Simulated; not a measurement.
Consider GaN in the wurtzite structure (space group P6_3mc, No. 186; a = 3.2184 Å, c = 5.2432 Å). Axes: x lies along a and z along c of the hexagonal cell.

Method: PBE (PAW; 420 eV plane waves; no spin-orbit coupling).

Before the change:

- Shortest interatomic distance = 1.967 Å
- Valence-band top at Γ = 0.00, 0.00, -0.04 eV

Now apply this change: the cell is stretched by 3.00 % along x with no lateral relaxation, atoms relaxed at fixed cell.

Task: What happens to the shortest interatomic distance, stress, energy relative to the base and valence-band top at Γ?

Result: The shortest interatomic distance rises by 0.014 Å (1.967 Å → 1.981 Å); the stress (xx, yy, zz, yz, xz, xy; compression positive) comes out as (-9.02, -3.10, -2.21, 0.00, 0.00, 0.00) GPa; the energy rises by 10 meV/atom; the valence-band top at Γ (three highest levels, from the VBM) goes from 0.00, 0.00, -0.04 eV to 0.00, -0.03, -0.14 eV.

The levels and masses belong to the bands next to the band gap. The cells carry an imposed strain or load. Stability against distortions was not tested.
